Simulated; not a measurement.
System: N vacancy in Ta3N5 (Cmcm) (charge state +3). The step: one N atom jumps into the vacancy from a nearby N site; the atom moves 1.90 Å along (0.00, -0.07, -0.17) of the unit cell; the moving atom starts with neighbours 2 Ta at 1.93, Ta at 2.46 Å and ends with 2 Ta at 1.93, Ta at 2.46 Å. DFT values are from the program (plane-wave PAW, 420 eV unless said) in a cell of 96 host sites, spin-restricted, static, with no finite-size correction. The charge state is imposed; whether it is stable for some Fermi level was not computed. Forms of the defect that were not tried may lie lower. For the PBE band: the program found a first-order saddle point. The Γ point alone is not converged in this cell: the k-point mesh doubles the PBE barrier. The barriers at the Γ point therefore serve only to compare functionals with each other, not as estimates of the real barrier.

| Level | Forward barrier (eV) | Cost of the band or of the saddle's single point |
|---|---|---|
| CHGNet universal potential (has no charge state), its own band | 0.45 | - |
| PBE, the Γ point alone, band relaxed | 0.14 | roughly 40 core-minutes |
| PBE, a 2×2×2 k-point mesh shifted by half a step, same geometries | 0.28 | about 6 core-minutes (a rough figure) |
| r2SCAN at 500 eV, the Γ point alone, same geometries | … | around 100 core-seconds (rough) |

### Question
Fill in the missing entries.

### Answer

- r2SCAN at 500 eV, the Γ point alone, same geometries, Forward barrier (eV): 0.08

The program is a quantum-chemistry and plane-wave code.
